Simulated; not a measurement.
The parent structure is a 12-atom supercell of MgF2 in the rutile structure (space group P4_2/mnm, No. 136; a = 4.698 Å, c = 3.093 Å) at its relaxed geometry.

Calculations: PBE/PAW, scalar-relativistic without spin-orbit coupling.

Base values:

| Item | Value |
|---|---|
| Pressure | 0.0 GPa |
| Mean distance from the defect site to its nearest host atoms | 202 pm |

The change: a neutral Ca on a Mg site, atoms relaxed at fixed cell, starting from a slightly rattled geometry.

Tabulated Pauling electronegativity and covalent radius: Mg 1.31, 1.41 Å; Ca 1.00, 1.76 Å.

**Question.** How does this affect the largest displacement of a host atom from its site in the perfect cell, pressure and mean distance from the defect site to its nearest host atoms?

**Answer.** The largest displacement of a host atom from its site in the perfect cell is 0.22 Å; the pressure goes from zero to 9.8 GPa; the mean distance from the defect site to its nearest host atoms grows by 14 pm, from 202 pm to 216 pm.

The cell is small, so the values are those of an ordered compound at a high defect concentration; dilute-limit values will differ. The defect cell was run spin-polarised and ends with 0.0 μB, as expected for closed-shell Ca²⁺ in place of Mg²⁺.
